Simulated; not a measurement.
# Short convergence ladders for Nb₃Au₂ (I4mm, 5 atoms in the cell)

```
CELL_PARAMETERS angstrom
     -1.71293     1.71293     7.68388
      1.71293    -1.71293     7.68388
      1.71293     1.71293    -7.68388
ATOMIC_POSITIONS crystal
  Nb 0.00325 0.00325 0.00000
  Nb 0.39924 0.39924 0.00000
  Nb 0.60076 0.60076 0.00000
  Au 0.19977 0.19977 0.00000
  Au 0.80023 0.80023 0.00000
```

Base method: PBEsol, default PAW files made with PBE (plane waves).

Base settings: basis.ecutwfc = 420 eV; kpoints.mp_grid.grid = 9 9 9; hamiltonian.xc = pbesol; hamiltonian.pseudopotentials = {kind: paw} (the program's default PAW files); scf.occupations.method = fermi_dirac; scf.occupations.width = 0.1 eV.

The count of work is k-points × plane waves × bands × iterations; it is no time. Core times come from one kind of shared machine, to one figure; runs under 30 s give none.

**The k-point mesh at a smearing width of 0.02 eV**

In this ladder: scf.occupations.width = 0.02 eV.

Only quantities that move along the ladder and can be compared are tabulated.

```tsv
kpoints.mp_grid.grid	free energy less the last step's (meV/atom)	pressure (GPa)	largest difference of a force vector from the last step's (eV/Å)	count of work / last	core time / last (rough)
5 5 5	8.80	-7.77	0.145	0.010	–
7 7 7	0.71	-7.77	0.024	0.023	–
10 10 10	0.15	-7.85	0.037	0.058	–
15 15 15	-0.08	-7.82	0.025	0.16	0.2
22 22 22	-0.01	-7.81	0.007	0.47	0.5
26 26 26	0.00	-7.81	0.000	1.0	1
```

Coarsest kpoints.mp_grid.grid that holds the forces within 0.02 eV/Å of the last step, with all finer ones: 22 22 22; the step before is off by 0.025 eV/Å.

Coarsest kpoints.mp_grid.grid that holds the free energy within 0.5 meV/atom of the last step, with all finer ones: 10 10 10, at 0.058 of the last step's count of work; the step before is off by 0.71 meV/atom.

**The width of Fermi-Dirac smearing**

In this ladder: kpoints.mp_grid.grid = 15 15 15.

Narrow widths need finer meshes than wide ones, so the last steps can hold mesh noise.

Only quantities that move along the ladder and can be compared are tabulated; pressure and forces are left out, as mesh noise rules them at narrow widths.

```csv
scf.occupations.width,free energy less the last step's (meV/atom),energy extrapolated to zero width less the last step's (meV/atom),core time / last (rough)
1 eV,-1326.59,48.58,2
0.5 eV,-296.80,21.77,1
0.3 eV,-92.71,4.99,1
0.1 eV,0.00,0.00,1
```

Widest scf.occupations.width that holds the energy extrapolated to zero width within 2 meV/atom: not settled: the last two steps still differ by 5.0 meV/atom, over half the tolerance, so the ladder does not show it.

Widest scf.occupations.width that holds the free energy within 5 meV/atom: not settled: the last two steps still differ by 93 meV/atom, over half the tolerance, so the ladder does not show it.

The extrapolation to zero width removes most of the smearing's effect on the energy.

**The mesh under tetrahedron occupations**

In this ladder: scf.occupations.method = tetrahedron; scf.occupations.width = default.

Only quantities that move along the ladder and can be compared are tabulated.

```csv
kpoints.mp_grid.grid,free energy less the last step's (meV/atom),largest difference of a force vector from the last step's (eV/Å),count of work / last,core time / last (rough)
6 6 6,0.18,0.034,0.026,–
7 7 7,0.10,0.021,0.030,–
9 9 9,-0.68,0.013,0.063,–
13 13 13,0.34,0.014,0.17,0.2
20 20 20,-0.03,0.003,0.54,0.5
25 25 25,0.00,0.000,1.0,1
```

Coarsest kpoints.mp_grid.grid that holds the forces within 0.01 eV/Å of the last step, with all finer ones: 20 20 20; the step before is off by 0.014 eV/Å.

Coarsest kpoints.mp_grid.grid that holds the free energy within 0.5 meV/atom of the last step, with all finer ones: 13 13 13, at 0.17 of the last step's count of work and about 0.2 of the last step's time; the step before is off by 0.68 meV/atom.

On the base run: the starting cell comes from a database of computed structures (which also holds hypothetical and non-ambient phases and stackings), without a prior relaxation at this level. Its lattice was rescaled by up to half a per cent. One atom was moved a little off its site on purpose. Spin polarisation is off. In the base run, with a pressure of about -8 GPa the cell is away from its equilibrium volume at this level. The program's pressure includes its estimate of the finite-basis (Pulay) stress.

Left out of this page: 1 run of the series outside the window shown, repeating another row's setting, or not comparable.

Keys are those of the program.
